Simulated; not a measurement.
A structure of tetragonal MoSi2 (0 0 1) on rock-salt PbTe (0 0 1) (film strained to the substrate, started from cuts of the bulks and a machine-learned relaxation; slabs Pb4Te4 and Mo8Si16, which can lie off the formulas) off equilibrium:

```yaml
crystal:
  lattice:
    - [4.64655, 0.00000, -0.00874]
    - [0.00000, 4.64655, 0.00445]
    - [1.88206, -1.52148, 29.51670]
  atoms:
    - { symbol: Pb, position: [0.93496, 0.05177, 0.16257] }
    - { symbol: Pb, position: [0.49662, 0.49965, 0.04341] }
    - { symbol: Pb, position: [0.87629, 0.10766, 0.38501] }
    - { symbol: Pb, position: [0.39664, 0.58382, 0.26370] }
    - { symbol: Te, position: [0.44163, 0.54638, 0.15547] }
    - { symbol: Te, position: [0.98302, 0.01211, 0.05265] }
    - { symbol: Te, position: [0.38948, 0.59800, 0.37592] }
    - { symbol: Te, position: [0.90175, 0.08134, 0.27226] }
    - { symbol: Mo, position: [0.47887, 0.54876, 0.64587] }
    - { symbol: Mo, position: [0.97667, 0.05007, 0.64582] }
    - { symbol: Si, position: [0.46231, 0.06094, 0.68859] }
    - { symbol: Si, position: [0.96435, 0.56175, 0.68853] }
    - { symbol: Si, position: [0.54543, 0.49023, 0.47507] }
    - { symbol: Si, position: [0.02713, 0.01176, 0.47553] }
    - { symbol: Mo, position: [0.51669, 0.00546, 0.51484] }
    - { symbol: Mo, position: [0.02867, 0.51865, 0.51483] }
    - { symbol: Si, position: [0.51041, 0.52280, 0.55839] }
    - { symbol: Si, position: [0.00639, 0.02670, 0.55847] }
    - { symbol: Si, position: [0.49281, 0.03439, 0.60201] }
    - { symbol: Si, position: [0.99423, 0.53652, 0.60206] }
    - { symbol: Mo, position: [0.35940, 0.64888, 0.90800] }
    - { symbol: Mo, position: [0.88044, 0.12785, 0.90808] }
    - { symbol: Si, position: [0.37224, 0.16792, 0.94696] }
    - { symbol: Si, position: [0.83767, 0.63337, 0.94698] }
    - { symbol: Si, position: [0.43435, 0.58630, 0.73424] }
    - { symbol: Si, position: [0.93673, 0.08425, 0.73416] }
    - { symbol: Mo, position: [0.42250, 0.09854, 0.77683] }
    - { symbol: Mo, position: [0.92016, 0.59617, 0.77687] }
    - { symbol: Si, position: [0.40454, 0.61214, 0.82082] }
    - { symbol: Si, position: [0.90543, 0.11024, 0.82074] }
    - { symbol: Si, position: [0.39023, 0.12587, 0.86425] }
    - { symbol: Si, position: [0.88565, 0.62078, 0.86425] }
```

Method: PBE (plane waves to 420 eV, PAW). No spin–orbit coupling; the runs are not spin-polarised. Its k-point mesh 7×7×1, Fermi–Dirac width 0.05 eV.

Question: What forces act on the atoms (eV/Å, in the order given), and what is the pressure?

Answer: 
```csv
atom,Fx,Fy,Fz
Pb1,0.016,-0.015,-0.197
Pb2,0.023,-0.027,0.007
Pb3,0.082,-0.055,-0.451
Pb4,0.024,-0.014,0.153
Te5,-0.009,0.010,0.085
Te6,-0.006,0.006,-0.167
Te7,0.065,-0.109,0.379
Te8,0.037,-0.027,-0.129
Mo9,-0.109,0.062,-0.155
Mo10,-0.021,0.056,-0.131
Si11,-0.105,0.156,0.058
Si12,-0.199,0.110,0.089
Si13,-0.275,0.264,-0.664
Si14,0.373,-0.311,-0.429
Mo15,0.248,0.424,0.279
Mo16,-0.371,-0.292,0.300
Si17,-0.075,0.023,0.283
Si18,0.000,-0.034,0.195
Si19,-0.010,0.043,-0.113
Si20,0.007,0.031,-0.146
Mo21,0.533,-0.517,-0.237
Mo22,-0.544,0.558,-0.386
Si23,-0.305,-0.327,0.723
Si24,0.325,0.302,0.716
Si25,0.204,-0.163,-0.119
Si26,0.103,-0.094,-0.114
Mo27,0.010,-0.092,0.271
Mo28,0.074,-0.033,0.239
Si29,-0.060,0.006,0.076
Si30,0.007,-0.029,0.119
Si31,-0.048,0.016,-0.272
Si32,0.007,0.075,-0.264
```

Pressure: -2.08 GPa.
